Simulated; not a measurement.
## How the band gap of ScAlN₂ (model structure, P3m1, No. 156, 4 atoms in the cell) moves with the method

No measured value is used here.

```tsv
level (code)	value (eV)	cell (Å³/atom)
LDA	3.24 (indirect)	11.91
PBE	3.16 (indirect)	12.55
PBEsol	3.26 (direct)	12.23
r²SCAN	3.61 (direct)	12.35
dielectric-dependent PBEsol hybrid	4.57 (indirect)	12.23
HSE06	4.55 (indirect)	12.23
PBE0	5.27 (indirect)	12.23
r²SCAN0	5.62 (indirect)	12.23
```

Computed values are for a static lattice.  The dielectric-dependent PBEsol hybrid took an exact-exchange fraction of 0.169 (1/ε∞ as computed). Dielectric-dependent PBEsol hybrid, HSE06, PBE0, r²SCAN0: the gap is read on the k mesh or supercell of the run alone and can be too large. Values are at the level's own relaxed cell; dielectric-dependent PBEsol hybrid at the PBEsol cell; HSE06 at the PBEsol cell; PBE0 at the PBEsol cell; r²SCAN0 at the PBEsol cell. Cutoffs and k meshes differ between the levels. The program's density-functional and Hartree–Fock values are scalar-relativistic unless marked +SOC, with PAW data made under PBE.

A model structure was made by putting elements into a prototype or built by hand; it is no filed structure, need not be a known phase, and can be a saddle point held by its symmetry.

The program is a first-principles code.
